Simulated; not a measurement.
```
CELL_PARAMETERS angstrom
      3.61773     0.00000     0.00000
     -1.80887     3.13305     0.00000
      0.00000     0.00000    26.96000
ATOMIC_POSITIONS crystal
  S  0.66667 0.33333 0.33692
  Hf 0.00000 0.00000 0.39090
  S  0.33333 0.66667 0.44476
  S  0.66667 0.33333 0.55248
  Sn 0.33333 0.66667 0.60800
  S  0.00000 0.00000 0.66359
```

Methods: PBE+D3(BJ) (plane waves to 420 eV, PAW); PBE+D3(BJ) with spin-orbit coupling (plane waves to 420 eV, PAW); HSE06 (plane waves to 420 eV, PAW). Geometries and values that name no level are of the first. Values not marked SOC have no spin–orbit coupling. Its k-point mesh 9×9×1, Fermi–Dirac width 0.01 eV. HSE06 ran on meshes of its own (9×9×1); its edges and gaps are taken over the mesh and over extra points off it, mostly where PBE has its edges. A dipole correction is on.

Problem. Name the layers and their stacking, and give its binding, gap and band alignment.

Solution. SnS2 (1×1) on HfS2 (1×1), started at antiparallel, shifted by (1/3,2/3) (HfS2 octahedral (1T); SnS2 octahedral (1T); facing atoms over hollows or bridges; layers strained to one cell).
The step of the vacuum level across the stack (top less bottom) is -0.02 eV. The in-plane strain of SnS2 against the same sheet relaxed alone is -1.3 %. The interaction energy of the frozen layers comes out as -21.2 meV/Å², the interaction energy without the D3 term at this geometry is +4.3 meV/Å² and the PBE gap over the mesh and listed points off it is 1.22 eV, indirect (lowest direct gap 1.84 eV). The valence and conduction edges under the vacuum level of the lower face is 6.37 and 5.15 eV. The HSE06 gap at the same geometry is 2.05 eV. The PBE+SOC gap at the same geometry is 1.15 eV and the valence and conduction offsets, upper less lower, from the shift of the potential inside the sheets is -0.34 and -0.01 eV. The pair of offsets from the separate layers' vacuum levels is -0.33 and 0.00 eV.
